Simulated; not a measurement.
Start of a relaxation of (AlP)7/(ZnSe)7 wurtzite (11-20) superlattice on AlP (AlP and ZnSe held in this type, which need not be the stable form):

```yaml
crystal:
  lattice:
    - [6.73338, 0.00000, 0.00000]
    - [0.00000, 6.38198, 0.00000]
    - [0.00000, 0.00000, 28.16586]
  atoms:
    - { symbol: Al, position: [0.00000, 0.00000, 0.00000] }
    - { symbol: P, position: [0.00000, 0.37600, 0.00000] }
    - { symbol: Al, position: [0.66667, 0.50000, 0.00000] }
    - { symbol: P, position: [0.66667, 0.87600, 0.00000] }
    - { symbol: Al, position: [0.50000, 0.00000, 0.06902] }
    - { symbol: P, position: [0.50000, 0.37600, 0.06902] }
    - { symbol: Al, position: [0.16667, 0.50000, 0.06902] }
    - { symbol: P, position: [0.16667, 0.87600, 0.06902] }
    - { symbol: Al, position: [0.00000, 0.00000, 0.13804] }
    - { symbol: P, position: [0.00000, 0.37600, 0.13804] }
    - { symbol: Al, position: [0.66667, 0.50000, 0.13804] }
    - { symbol: P, position: [0.66667, 0.87600, 0.13804] }
    - { symbol: Al, position: [0.50000, 0.00000, 0.20706] }
    - { symbol: P, position: [0.50000, 0.37600, 0.20706] }
    - { symbol: Al, position: [0.16667, 0.50000, 0.20706] }
    - { symbol: P, position: [0.16667, 0.87600, 0.20706] }
    - { symbol: Al, position: [0.00000, 0.00000, 0.27608] }
    - { symbol: P, position: [0.00000, 0.37600, 0.27608] }
    - { symbol: Al, position: [0.66667, 0.50000, 0.27608] }
    - { symbol: P, position: [0.66667, 0.87600, 0.27608] }
    - { symbol: Al, position: [0.50000, 0.00000, 0.34510] }
    - { symbol: P, position: [0.50000, 0.37600, 0.34510] }
    - { symbol: Al, position: [0.16667, 0.50000, 0.34510] }
    - { symbol: P, position: [0.16667, 0.87600, 0.34510] }
    - { symbol: Al, position: [0.00000, 0.00000, 0.41412] }
    - { symbol: P, position: [0.00000, 0.37600, 0.41412] }
    - { symbol: Al, position: [0.66667, 0.50000, 0.41412] }
    - { symbol: P, position: [0.66667, 0.87600, 0.41412] }
    - { symbol: Zn, position: [0.50000, 0.00000, 0.48555] }
    - { symbol: Se, position: [0.50000, 0.37600, 0.48555] }
    - { symbol: Zn, position: [0.16667, 0.50000, 0.48555] }
    - { symbol: Se, position: [0.16667, 0.87600, 0.48555] }
    - { symbol: Zn, position: [0.00000, 0.00000, 0.55939] }
    - { symbol: Se, position: [0.00000, 0.37600, 0.55939] }
    - { symbol: Zn, position: [0.66667, 0.50000, 0.55939] }
    - { symbol: Se, position: [0.66667, 0.87600, 0.55939] }
    - { symbol: Zn, position: [0.50000, 0.00000, 0.63322] }
    - { symbol: Se, position: [0.50000, 0.37600, 0.63322] }
    - { symbol: Zn, position: [0.16667, 0.50000, 0.63322] }
    - { symbol: Se, position: [0.16667, 0.87600, 0.63322] }
    - { symbol: Zn, position: [0.00000, 0.00000, 0.70706] }
    - { symbol: Se, position: [0.00000, 0.37600, 0.70706] }
    - { symbol: Zn, position: [0.66667, 0.50000, 0.70706] }
    - { symbol: Se, position: [0.66667, 0.87600, 0.70706] }
    - { symbol: Zn, position: [0.50000, 0.00000, 0.78090] }
    - { symbol: Se, position: [0.50000, 0.37600, 0.78090] }
    - { symbol: Zn, position: [0.16667, 0.50000, 0.78090] }
    - { symbol: Se, position: [0.16667, 0.87600, 0.78090] }
    - { symbol: Zn, position: [0.00000, 0.00000, 0.85473] }
    - { symbol: Se, position: [0.00000, 0.37600, 0.85473] }
    - { symbol: Zn, position: [0.66667, 0.50000, 0.85473] }
    - { symbol: Se, position: [0.66667, 0.87600, 0.85473] }
    - { symbol: Zn, position: [0.50000, 0.00000, 0.92857] }
    - { symbol: Se, position: [0.50000, 0.37600, 0.92857] }
    - { symbol: Zn, position: [0.16667, 0.50000, 0.92857] }
    - { symbol: Se, position: [0.16667, 0.87600, 0.92857] }
```

All values below come from PBE (plane waves to 420 eV, PAW). Spin–orbit coupling is left out. Its k-point mesh 4×4×1, Fermi–Dirac width 0.01 eV.

Held fixed: cell quantities a, b, angles; free forces relaxed under 0.02 eV/Å.

Question: What does it relax into, and how much energy is released?

Answer: The energy falls by 0.677 eV, and the end has space group Pmc2_1, which the start had and the run cannot lower.

```yaml
crystal:
  lattice:
    - [6.73338, 0.00000, 0.00000]
    - [0.00000, 6.38198, 0.00000]
    - [0.00000, 0.00000, 28.26913]
  atoms:
    - { symbol: Al, position: [0.99316, 0.99945, 0.00272] }
    - { symbol: P, position: [0.99999, 0.36916, 0.00113] }
    - { symbol: Al, position: [0.67351, 0.49945, 0.00272] }
    - { symbol: P, position: [0.66668, 0.86916, 0.00113] }
    - { symbol: Al, position: [0.50147, 0.99345, 0.06957] }
    - { symbol: P, position: [0.49829, 0.36817, 0.06938] }
    - { symbol: Al, position: [0.16519, 0.49345, 0.06957] }
    - { symbol: P, position: [0.16838, 0.86817, 0.06938] }
    - { symbol: Al, position: [0.00047, 0.99354, 0.13822] }
    - { symbol: P, position: [0.99949, 0.36839, 0.13841] }
    - { symbol: Al, position: [0.66619, 0.49354, 0.13822] }
    - { symbol: P, position: [0.66718, 0.86839, 0.13841] }
    - { symbol: Al, position: [0.50045, 0.99352, 0.20706] }
    - { symbol: P, position: [0.49955, 0.36842, 0.20706] }
    - { symbol: Al, position: [0.16621, 0.49352, 0.20706] }
    - { symbol: P, position: [0.16711, 0.86842, 0.20706] }
    - { symbol: Al, position: [0.00047, 0.99354, 0.27590] }
    - { symbol: P, position: [0.99949, 0.36839, 0.27571] }
    - { symbol: Al, position: [0.66619, 0.49354, 0.27590] }
    - { symbol: P, position: [0.66718, 0.86839, 0.27571] }
    - { symbol: Al, position: [0.50147, 0.99345, 0.34455] }
    - { symbol: P, position: [0.49829, 0.36817, 0.34474] }
    - { symbol: Al, position: [0.16519, 0.49345, 0.34455] }
    - { symbol: P, position: [0.16838, 0.86817, 0.34474] }
    - { symbol: Al, position: [0.99316, 0.99945, 0.41140] }
    - { symbol: P, position: [0.99999, 0.36916, 0.41299] }
    - { symbol: Al, position: [0.67351, 0.49945, 0.41140] }
    - { symbol: P, position: [0.66668, 0.86916, 0.41299] }
    - { symbol: Zn, position: [0.50901, 0.99483, 0.48072] }
    - { symbol: Se, position: [0.51046, 0.38272, 0.48476] }
    - { symbol: Zn, position: [0.15765, 0.49483, 0.48072] }
    - { symbol: Se, position: [0.15621, 0.88272, 0.48476] }
    - { symbol: Zn, position: [0.99222, 0.00659, 0.55875] }
    - { symbol: Se, position: [0.01741, 0.38697, 0.55836] }
    - { symbol: Zn, position: [0.67445, 0.50659, 0.55875] }
    - { symbol: Se, position: [0.64926, 0.88697, 0.55836] }
    - { symbol: Zn, position: [0.49448, 0.00545, 0.63280] }
    - { symbol: Se, position: [0.51587, 0.38647, 0.63273] }
    - { symbol: Zn, position: [0.17219, 0.50545, 0.63280] }
    - { symbol: Se, position: [0.15079, 0.88647, 0.63273] }
    - { symbol: Zn, position: [0.99445, 0.00532, 0.70706] }
    - { symbol: Se, position: [0.01585, 0.38635, 0.70706] }
    - { symbol: Zn, position: [0.67221, 0.50532, 0.70706] }
    - { symbol: Se, position: [0.65081, 0.88635, 0.70706] }
    - { symbol: Zn, position: [0.49448, 0.00545, 0.78132] }
    - { symbol: Se, position: [0.51587, 0.38647, 0.78139] }
    - { symbol: Zn, position: [0.17219, 0.50545, 0.78132] }
    - { symbol: Se, position: [0.15079, 0.88647, 0.78139] }
    - { symbol: Zn, position: [0.99222, 0.00659, 0.85537] }
    - { symbol: Se, position: [0.01741, 0.38697, 0.85576] }
    - { symbol: Zn, position: [0.67445, 0.50659, 0.85537] }
    - { symbol: Se, position: [0.64926, 0.88697, 0.85576] }
    - { symbol: Zn, position: [0.50901, 0.99483, 0.93340] }
    - { symbol: Se, position: [0.51046, 0.38272, 0.92936] }
    - { symbol: Zn, position: [0.15765, 0.49483, 0.93340] }
    - { symbol: Se, position: [0.15621, 0.88272, 0.92936] }
```
